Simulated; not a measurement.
The reference is BaTiO3 in the cubic perovskite structure (space group Pm-3m, No. 221).

```xyz
5
Lattice="3.9346 0.0000 0.0000 0.0000 3.9346 0.0000 0.0000 0.0000 3.9346" Properties=species:S:1:pos:R:3 pbc="T T T"
Ba     0.0000     0.0000     0.0000
Ti     1.9673     1.9673     1.9673
O      1.9673     0.0000     1.9673
O      0.0000     1.9673     1.9673
O      1.9673     1.9673     0.0000
```

Cartesian axes are those of the cell as printed.

All numbers come from LDA (PAW, scalar-relativistic without spin-orbit coupling).

For the base:

Band gap: 1.83 eV
Smallest direct gap: 1.87 eV
Pressure: -0.01 GPa

The change: the cell is stretched by 3.00 % along z with no lateral relaxation; the atoms keep their centrosymmetric sites, where the forces vanish by symmetry, so no polar shift of Ti against O could set in.

### Question
What happens to the band gap?

### Answer
The band gap drops by 0.13 eV, from 1.83 eV to 1.70 eV.

### Question
How does this affect the smallest direct gap?

### Answer
The smallest direct gap shrinks by 0.05 eV, from 1.87 eV to 1.82 eV.

### Question
What does the calculation give for the pressure after the change?

### Answer
The pressure (mean of the normal stresses, compression positive) falls by 5.19 GPa to -5.20 GPa.

No phonon test of stability was made. All final runs are without spin polarisation. Many cubic perovskites are stable only at high temperature; tilts and polar distortions were not tested. This is not the structure that BaTiO3 has at room temperature and ambient pressure.
